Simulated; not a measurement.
Base system: CdTe in the zinc blende structure (space group F-43m, No. 216; a = 6.6180 Å). Axes: x, y, z lie along the cube axes.

The values are results of PBE, no spin-orbit coupling, not measurements.

Before the change:

The band gap is 0.59 eV and the valence-band top at Γ is 0.00, 0.00, 0.00 eV.

Perturbation: tensor shear ε_xy = +0.86 % (engineering shear γ = 0.0172); the atoms relax in the strained cell.

Task: What does the calculation give for the stress, band gap, energy relative to the base, valence-band top at Γ and largest internal atomic displacement after the change?

Result: The stress (xx, yy, zz, yz, xz, xy; compression positive) is (0.01, 0.01, 0.00, 0.00, 0.00, -0.32) GPa; the band gap decreases by 0.041 eV, from 0.59 eV to 0.54 eV; the energy grows by 0.6 meV/atom; the valence-band top at Γ (three highest levels, from the VBM) becomes 0.00, -0.04, -0.08 eV (base: 0.00, 0.00, 0.00 eV); the largest internal atomic displacement is 0.011 Å.

Spin-orbit coupling, missing from the scalar runs, can matter with Te. Whether these cells are dynamically stable was not tested.
